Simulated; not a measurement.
A periodic model of liquid or glassy (it is in mid-quench) C₄₈B₁₂: The frame is taken from the quench, at a set temperature of 2610 K (mean kinetic temperature of the ramp that ends there 3301 K), run with the CHGNet potential and a short-range wall. The volume is set by the preparation, not predicted. It is a model cell: composition and starting density were chosen by hand, and all elements were melted together. The stretch lasted under a few ps.

```yaml
crystal:
  lattice:
    - [8.23498, 0.00000, 0.00000]
    - [0.00000, 8.23498, 0.00000]
    - [0.00000, 0.00000, 8.23498]
  atoms:
    - { symbol: C, position: [0.16667, 0.74524, 0.86101] }
    - { symbol: C, position: [0.43987, 0.55642, 0.41496] }
    - { symbol: C, position: [0.82288, 0.54617, 0.10676] }
    - { symbol: C, position: [0.97104, 0.05553, 0.45752] }
    - { symbol: C, position: [0.31136, 0.54924, 0.14495] }
    - { symbol: C, position: [0.62475, 0.14680, 0.98352] }
    - { symbol: C, position: [0.91357, 0.10635, 0.62614] }
    - { symbol: C, position: [0.67409, 0.91503, 0.71357] }
    - { symbol: C, position: [0.40109, 0.68536, 0.14306] }
    - { symbol: C, position: [0.25213, 0.10872, 0.09016] }
    - { symbol: C, position: [0.74486, 0.34825, 0.44292] }
    - { symbol: C, position: [0.91423, 0.13219, 0.32150] }
    - { symbol: C, position: [0.52621, 0.56353, 0.91975] }
    - { symbol: C, position: [0.22920, 0.27076, 0.73023] }
    - { symbol: C, position: [0.52640, 0.24820, 0.86273] }
    - { symbol: C, position: [0.05676, 0.83216, 0.74026] }
    - { symbol: C, position: [0.09657, 0.97967, 0.12219] }
    - { symbol: C, position: [0.14775, 0.81738, 0.10269] }
    - { symbol: C, position: [0.81563, 0.41351, 0.65223] }
    - { symbol: C, position: [0.93546, 0.58864, 0.63662] }
    - { symbol: C, position: [0.72824, 0.67628, 0.15760] }
    - { symbol: C, position: [0.87308, 0.30131, 0.33054] }
    - { symbol: C, position: [0.50616, 0.71701, 0.65188] }
    - { symbol: C, position: [0.51353, 0.98424, 0.48530] }
    - { symbol: C, position: [0.55917, 0.03073, 0.07499] }
    - { symbol: C, position: [0.95733, 0.94618, 0.78432] }
    - { symbol: C, position: [0.09787, 0.35722, 0.72621] }
    - { symbol: C, position: [0.66383, 0.87438, 0.04348] }
    - { symbol: C, position: [0.35841, 0.33502, 0.83518] }
    - { symbol: C, position: [0.05303, 0.70272, 0.57679] }
    - { symbol: C, position: [0.15994, 0.58964, 0.86501] }
    - { symbol: C, position: [0.56860, 0.69365, 0.80850] }
    - { symbol: C, position: [0.34456, 0.83723, 0.09462] }
    - { symbol: C, position: [0.77962, 0.42113, 0.97644] }
    - { symbol: C, position: [0.52407, 0.88317, 0.61660] }
    - { symbol: C, position: [0.09959, 0.76207, 0.42934] }
    - { symbol: C, position: [0.66318, 0.84092, 0.86662] }
    - { symbol: C, position: [0.64089, 0.92463, 0.38243] }
    - { symbol: C, position: [0.28091, 0.38404, 0.21548] }
    - { symbol: C, position: [0.81913, 0.00948, 0.71883] }
    - { symbol: C, position: [0.05279, 0.32273, 0.09580] }
    - { symbol: C, position: [0.88797, 0.30874, 0.01122] }
    - { symbol: C, position: [0.38514, 0.00371, 0.09304] }
    - { symbol: C, position: [0.46091, 0.59440, 0.56176] }
    - { symbol: C, position: [0.95191, 0.28501, 0.66402] }
    - { symbol: C, position: [0.37035, 0.05706, 0.46547] }
    - { symbol: C, position: [0.81809, 0.16870, 0.01499] }
    - { symbol: C, position: [0.21315, 0.26606, 0.10814] }
    - { symbol: B, position: [0.94414, 0.43552, 0.19105] }
    - { symbol: B, position: [0.58027, 0.68289, 0.05287] }
    - { symbol: B, position: [0.29462, 0.17979, 0.58288] }
    - { symbol: B, position: [0.94205, 0.09866, 0.13866] }
    - { symbol: B, position: [0.06901, 0.52696, 0.74313] }
    - { symbol: B, position: [0.33725, 0.45996, 0.95465] }
    - { symbol: B, position: [0.10499, 0.79185, 0.25814] }
    - { symbol: B, position: [0.15845, 0.92994, 0.45981] }
    - { symbol: B, position: [0.71383, 0.82110, 0.25210] }
    - { symbol: B, position: [0.61703, 0.50256, 0.39946] }
    - { symbol: B, position: [0.27630, 0.51817, 0.32071] }
    - { symbol: B, position: [0.63053, 0.38614, 0.86291] }
```

All values below come from PBE, scalar-relativistic without spin-orbit coupling (plane waves to 420 eV, PAW). Sampling: one k-point at (1/4, 1/4, 1/4); Fermi-Dirac width 0.1 eV; no spin polarisation.

Task: What static pressure (without the ions' kinetic part) does the frame have on this sampling and cutoff?

Result: 9.23 GPa

Task: Give the DFT forces beside those of the CHGNet potential, and the mean absolute difference of the components.

Result: 
| atom | Fx | Fy | Fz | Fx CHGNet | Fy CHGNet | Fz CHGNet |
|---|---|---|---|---|---|---|
| C1 | -1.46 | 3.27 | 0.45 | -2.05 | 2.55 | 0.04 |
| C2 | -1.36 | -1.86 | -2.61 | -1.28 | -2.48 | -3.75 |
| C3 | -0.22 | -0.62 | -1.62 | -0.58 | 0.07 | -0.87 |
| C4 | 1.92 | -0.43 | 2.18 | 2.14 | -0.64 | 1.13 |
| C5 | 0.15 | -3.69 | -2.93 | -1.35 | -4.11 | -3.22 |
| C6 | 1.33 | 3.35 | -2.06 | 2.34 | 3.00 | -0.75 |
| C7 | 2.76 | 4.93 | -3.48 | 1.40 | 3.37 | -2.79 |
| C8 | 0.43 | 2.61 | 2.05 | 0.44 | 1.35 | 2.49 |
| C9 | 3.20 | 4.83 | -1.89 | 3.27 | 3.57 | -1.21 |
| C10 | -1.36 | -6.11 | 0.86 | -1.70 | -4.77 | 0.60 |
| C11 | -0.22 | 4.78 | -0.11 | 0.24 | 4.42 | 0.36 |
| C12 | 1.27 | 1.73 | -0.31 | 0.82 | 0.75 | 0.53 |
| C13 | 0.64 | 0.24 | -2.44 | 0.63 | -1.26 | -1.81 |
| C14 | 8.19 | -1.62 | 0.33 | 6.82 | -2.43 | 0.31 |
| C15 | -0.20 | -1.25 | 1.06 | -1.36 | 0.16 | 0.77 |
| C16 | 4.24 | -3.85 | 0.81 | 2.85 | -2.10 | 0.71 |
| C17 | 0.97 | 3.50 | -1.87 | -0.26 | 3.50 | -1.14 |
| C18 | 3.07 | 3.01 | -6.76 | 4.67 | 1.93 | -5.31 |
| C19 | 1.08 | -0.35 | -3.05 | 2.31 | -0.13 | -3.37 |
| C20 | -0.66 | -1.57 | 0.45 | -1.03 | -2.80 | 0.00 |
| C21 | 1.57 | -3.55 | 1.03 | 1.03 | -2.60 | 0.26 |
| C22 | -3.33 | 1.98 | 1.67 | -2.65 | 1.58 | 1.51 |
| C23 | -0.55 | 0.08 | 1.91 | -0.04 | 0.82 | 0.81 |
| C24 | 3.79 | -2.47 | -5.20 | 2.54 | -1.49 | -2.83 |
| C25 | -1.61 | -3.68 | 0.33 | -0.40 | -2.11 | -0.73 |
| C26 | -1.55 | 2.11 | -0.51 | -0.46 | -0.46 | -0.14 |
| C27 | -7.30 | -3.02 | -3.77 | -5.51 | -2.59 | -2.14 |
| C28 | -1.84 | 0.56 | -1.43 | -1.25 | 0.47 | -0.63 |
| C29 | 0.07 | -7.18 | -1.43 | 2.22 | -5.04 | -1.00 |
| C30 | -4.18 | -0.34 | 2.21 | -3.29 | -0.38 | 3.31 |
| C31 | 5.50 | 0.52 | 5.28 | 5.44 | -0.45 | 4.20 |
| C32 | -0.36 | -0.72 | 2.79 | -0.01 | -0.37 | 2.10 |
| C33 | -4.42 | -2.67 | 2.37 | -4.77 | -0.96 | 0.98 |
| C34 | -0.91 | 7.02 | 1.42 | -1.13 | 5.10 | 0.97 |
| C35 | 5.46 | -0.53 | 2.11 | 3.83 | 0.19 | 2.17 |
| C36 | 1.08 | -0.81 | -0.75 | 1.42 | 0.70 | 0.45 |
| C37 | -1.91 | -3.73 | -0.77 | -1.63 | -2.32 | -0.50 |
| C38 | -1.66 | 0.40 | 0.55 | -0.13 | -1.05 | -1.23 |
| C39 | 0.52 | 0.60 | -1.10 | 1.36 | -0.79 | -1.04 |
| C40 | -2.32 | -2.08 | 0.26 | -1.48 | -0.53 | -0.54 |
| C41 | -1.27 | 0.06 | -0.79 | -2.86 | 0.43 | -0.96 |
| C42 | 5.36 | -2.15 | -2.09 | 6.05 | 0.20 | -0.80 |
| C43 | 2.48 | 0.14 | -0.81 | 1.96 | -1.02 | -0.17 |
| C44 | 0.61 | 1.06 | 1.01 | 0.28 | 0.17 | 2.70 |
| C45 | -0.72 | 0.48 | 0.68 | -1.52 | 0.61 | 0.47 |
| C46 | -7.84 | 3.80 | 1.66 | -7.03 | 1.82 | 1.29 |
| C47 | -4.62 | -5.58 | -0.08 | -5.60 | -6.13 | -0.21 |
| C48 | -2.24 | 1.66 | 0.73 | -0.92 | 2.31 | 1.51 |
| B49 | -0.57 | -1.80 | 2.29 | 0.21 | -1.31 | 1.35 |
| B50 | -2.92 | 0.03 | 3.45 | -1.88 | 0.39 | 1.57 |
| B51 | 1.16 | -2.90 | -0.94 | 0.53 | -1.31 | -0.82 |
| B52 | 0.96 | -2.54 | 0.56 | -0.18 | -1.21 | -0.01 |
| B53 | -2.65 | -0.88 | -1.70 | -3.48 | 0.58 | -3.37 |
| B54 | -0.64 | 6.64 | 0.30 | -0.80 | 5.99 | 0.68 |
| B55 | -1.72 | -1.79 | 4.28 | -1.30 | -1.11 | 3.18 |
| B56 | -0.11 | 4.83 | -0.60 | 0.05 | 3.85 | -0.80 |
| B57 | -0.60 | 2.75 | 1.53 | -0.70 | 2.76 | 1.83 |
| B58 | 1.37 | -2.86 | 0.94 | 0.98 | -2.93 | 0.45 |
| B59 | 0.91 | -0.10 | 2.95 | 1.50 | 0.87 | 2.73 |
| B60 | 3.22 | 5.77 | 0.58 | 1.27 | 3.39 | 0.69 |
(forces in eV/Å)
Mean absolute difference 0.834 eV/Å against an r.m.s. DFT component of 2.74 eV/Å.
